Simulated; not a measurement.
CH3 on the (111) surface of silicon (2x1 π-bonded chains, buckling started the other way; a constructed slab, bottom: 2 H on 2 bottom sites), one in a cell of 52 Å², energies for each. Energies are against CH4(g) − ½ H2(g), without zero-point or thermal terms; each row is named by its start (#2, #3: further inequivalent places of a kind). No converged result for: 3 more starts.

These are PBE (plane waves to 420 eV, PAW) values and carry that method's errors.

Model: 40-atom slab, 12.2 Å thick at the start with caps and adatoms under the adsorbate (thin: gaps and levels are the slab's own), 3x3x1 mesh, Fermi-Dirac 0.01 eV, dipole correction, 20 atoms held, the rest relaxed; each run with such symmetry as its start has; spin-polarised, no spin-orbit, no U, no dispersion correction.

A negative adsorption energy means that the adsorbate is more stable on the surface than in its reference. Starts that drift may end in the same place. Heights count from the host atoms within 0.3 Å of the top one.

```
starting site                                                               E_ads (eV)  height (Å)  nearest host atom (Å)  bonded to  change of the vacuum step (eV)  lateral drift (Å)  moment (μB)
--------------------------------------------------------------------------  ----------  ----------  ---------------------  ---------  ------------------------------  -----------------  -----------
top Si                                                                            0.02        1.94                Si 1.90         Si                           -0.48                0.8          1.0
top Si #2                                                                         0.04        1.81                Si 1.90         Si                           -0.52                0.8          1.0
over Si at depth 1.3 Å (the adsorbate broke or entered a bond of the host)        0.10        1.91                Si 1.90         Si                           -0.45                0.8          1.0
over Si at depth 1.3 Å #2                                                         0.02        1.94                Si 1.90         Si                           -0.48                1.1          1.0
```
